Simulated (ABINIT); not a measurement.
Input and output of a self-consistent single point for SrS (Fm-3m, 2 atoms in the cell) (ABINIT).

Method: LDA (PW92), PAW (JTH v2.0 LDA PAW) (plane waves; ABINIT).

```
CELL_PARAMETERS angstrom
      0.00000     2.96021     2.96021
      2.96021     0.00000     2.96021
      2.96021     2.96021     0.00000
ATOMIC_POSITIONS crystal
  Sr 0.00000 0.00000 0.00000
  S  0.50000 0.50000 0.50000
```

Reference input (self-consistent single point, DFT, LDA (PW92), plane waves, PAW (JTH v2.0 LDA PAW)): pseudos = [Sr.LDA_PW-JTH.xml, S.LDA_PW-JTH.xml]; ecut = 42 Ry; pawecutdg = 84 Ry; pawxcdev = 0; occopt = 1; ngkpt = 8 8 8; nshiftk = 1; shiftk = 0 0 0; potentials = JTH v2.0 LDA PAW; nband = 10; kptopt = 1; nstep = 60. This run's input differs from it in these lines:

```diff
@@ -19,4 +19,5 @@
 pawxcdev 0
-occopt 1
-nband 10
+occopt 3
+tsmear 0.01102480
+nband 13
 kptopt 1
```

The program printed (abridged):

```
--- !BeginCycle
solver: {iscf: 17, nstep: 60, nline: 4, wfoptalg: 10, }
tolerances: {tolvrs: 1.00E-12, }
...

     iter   Etot(hartree)      deltaE(h)  residm     nres2
 ETOT  1  -41.694199892860    -4.169E+01 7.888E-02 4.756E+00
 ETOT  2  -41.701190998562    -6.991E-03 1.209E-02 9.884E-01
 ETOT  3  -41.699715445089     1.476E-03 1.125E-03 1.630E-01
 ETOT  4  -41.699572016771     1.434E-04 1.068E-03 2.948E-03
 ETOT  5  -41.699567985423     4.031E-06 2.569E-04 4.360E-04
   [... 4 lines left out ...]
 ETOT 10  -41.699568190848    -1.038E-11 5.623E-05 1.373E-09
 ETOT 11  -41.699568190844     4.256E-12 4.767E-05 7.912E-11
 ETOT 12  -41.699568190843     1.990E-13 6.117E-05 1.075E-11
 ETOT 13  -41.699568190844    -2.274E-13 4.910E-05 6.232E-13
 At SCF step   13       nres2   =  6.23E-13 < tolvrs=  1.00E-12 =>converged.

 Cartesian components of stress tensor (hartree/bohr^3)
  sigma(1 1)=  1.91730586E-05  sigma(3 2)=  0.00000000E+00
  sigma(2 2)=  1.91730586E-05  sigma(3 1)=  0.00000000E+00
  sigma(3 3)=  1.91730586E-05  sigma(2 1)=  0.00000000E+00

 ----iterations are completed or convergence reached----

 reduced coordinates (array xred) for    2 atoms
       0.000000000000      0.000000000000      0.000000000000
       0.500000000000      0.500000000000      0.500000000000
 cartesian forces (eV/Angstrom) at end:
    1     -0.00000000000000    -0.00000000000000    -0.00000000000000
    2     -0.00000000000000    -0.00000000000000    -0.00000000000000
 frms,max,avg= 0.0000000E+00 0.0000000E+00   0.000E+00  0.000E+00  0.000E+00 e/A
   [... lines left out ...]
 Fermi (or HOMO) energy (eV) =   5.41215   Average Vxc (eV)=  -9.72537
   [... lines left out ...]
'-kT*entropy'       : -5.44275861325384E-04
total_energy        : -4.16995682226021E+01
total_energy_eV     : -1.13470295770148E+03
...

-Cartesian components of stress tensor (GPa)         [Pressure= -5.6409E-01 GPa]
- sigma(1 1)=  5.64090764E-01  sigma(3 2)=  0.00000000E+00
- sigma(2 2)=  5.64090764E-01  sigma(3 1)=  0.00000000E+00
- sigma(3 3)=  5.64090764E-01  sigma(2 1)=  0.00000000E+00

 Calculation completed.
```

The run converged in 13 iterations. Against the reference run the free energy drops by 1.2 meV/atom, the pressure moves little (-0.55 to -0.56 GPa) and the gap on the mesh hardly changes (2.162 to 2.166 eV).

The starting cell comes from a database of computed structures (which also holds hypothetical and non-ambient phases and stackings), without a prior relaxation at this level. Its lattice was rescaled by a random factor within 2.5 % of one.

Cost on one core of a shared machine: roughly 40 s.
